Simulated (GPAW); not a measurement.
GPAW run on CdSe (Imm2, 2 atoms in the cell): self-consistent single point.

Method of the run: LDA (Perdew-Wang 92), GPAW PAW datasets LDA (gpaw-data 1.0.1) (plane waves; GPAW).

The change in words: 1 x 1 x 1 supercell, one Se atom moved by 0.02 angstrom along z. Reference geometry:
```
CdSe
1.0
    0.00000     3.04013     3.04013
    3.04013     0.00000     3.04013
    3.04013     3.04013     0.00000
Cd Se
1 1
Direct
  0.00000   0.00000   0.00000
  0.25000   0.25000   0.25000
```

Reference input (self-consistent single point, DFT LDA (Perdew-Wang 92), plane waves, GPAW PAW datasets LDA (gpaw-data 1.0.1)): mode = pw; ecut = 550 eV; xc = LDA; kpts = 6 6 6; mesh shift (steps) = 0 0 0; occupations.name = fermi-dirac; occupations.width = 0.01 eV; nbands = -8; convergence.density = 1e-05 e/electron; convergence.energy = 1e-05 eV/electron; convergence.bands = -6; symmetry.symmorphic = false. This run's input differs from it in these lines:

```diff
@@ -9,3 +9,3 @@
               scaled_positions=[[0.000000, 0.000000, 0.000000],
-                                [0.250000, 0.250000, 0.250000]],
+                                [0.253289, 0.253289, 0.246711]],
               pbc=True)
```

The program printed (abridged):

```
     iter     time        total  log10-change:
                         energy   eigst   dens
iter:   1 --:--:--    -7.301072   +0.36
iter:   2 --:--:--    -7.228878   -1.23  -1.20
iter:   3 --:--:--    -6.973745   -1.50  -1.24
iter:   4 --:--:--    -6.969632   -3.28  -1.64
iter:   5 --:--:--    -6.963853   -2.73  -1.68
iter:   6 --:--:--    -6.956454   -3.74  -2.38
iter:   7 --:--:--    -6.955178   -4.29  -2.78
iter:   8 --:--:--    -6.954833   -4.10  -2.96
iter:   9 --:--:--    -6.954833   -5.93  -3.37
iter:  10 --:--:--    -6.954764c  -4.99  -3.42
iter:  11 --:--:--    -6.954760c  -6.54  -4.05
iter:  12 --:--:--    -6.954760c  -7.51c -4.27
iter:  13 --:--:--    -6.954760c  -8.20c -4.30
iter:  14 --:--:--    -6.954760c  -8.48c -4.28
iter:  15 --:--:--    -6.954760c  -8.63c -4.24
iter:  16 --:--:--    -6.954760c  -8.01c -4.31
   [... 4 lines left out ...]
iter:  21 --:--:--    -6.954760c  -9.57c -4.74
iter:  22 --:--:--    -6.954760c -10.01c -4.81
iter:  23 --:--:--    -6.954760c  -9.66c -4.89
iter:  24 --:--:--    -6.954760c  -9.72c -4.99
iter:  25 --:--:--    -6.954760c  -8.31c -5.08c
Converged after 25 iterations.

Dipole moment: (-3.261406, -3.261406, -3.141231) |e|*Ang

Energy contributions relative to reference atoms: (reference = -218053.140292)

Kinetic:        +15.572022
Potential:      -14.173266
External:        +0.000000
XC:              -8.401355
Entropy (-ST):   -0.000000
Local:           +0.047840
SIC:             +0.000000
--------------------------
Free energy:     -6.954760
Extrapolated:    -6.954760

Showing only first 2 kpts
 Kpt  Band  Eigenvalues  Occupancy
  0     7      3.33521    2.00000
  0     8      3.34644    2.00000
  0     9      3.66068    0.00000
  0    10      9.10028    0.00000

  1     7      2.12757    2.00000
  1     8      3.00790    2.00000
  1     9      6.05748    0.00000
  1    10      8.74077    0.00000

Fermi level: 3.50510

Gap: 0.314 eV
Transition (v -> c):
  (s=0, k=0, n=8, [0.00, 0.00, 0.00]) -> (s=0, k=0, n=9, [0.00, 0.00, 0.00])
No difference between direct/indirect transitions
Energy (eV): -6.95476

Forces in eV/Ang:
  0 Cd    0.00000   -0.00000    0.09085
  1 Se    0.00000    0.00000   -0.09086

Stress tensor:
     0.013386     0.001909     0.000000
     0.001909     0.013386     0.000000
     0.000000     0.000000     0.013441
Stress (GPa, Voigt): [2.1447 2.1447 2.1535 0.     0.     0.3058]
```

The run converged in 25 iterations. GPAW prints stress with tension positive. Against the reference run the free energy hardly moves (within 1 meV/atom), the pressure hardly changes (-2.16 to -2.15 GPa), the largest force goes from 0.000 to 0.091 eV/Å and the gap on the mesh goes from 0.325 to 0.314 eV.

The starting cell has typed, rounded lattice constants, without a prior relaxation at this level. Its lattice was rescaled by up to half a per cent. For this run, on top of that: 1 x 1 x 1 supercell, one Se atom moved by 0.02 angstrom along z.

Cost on one core of a shared machine: roughly 40 s.
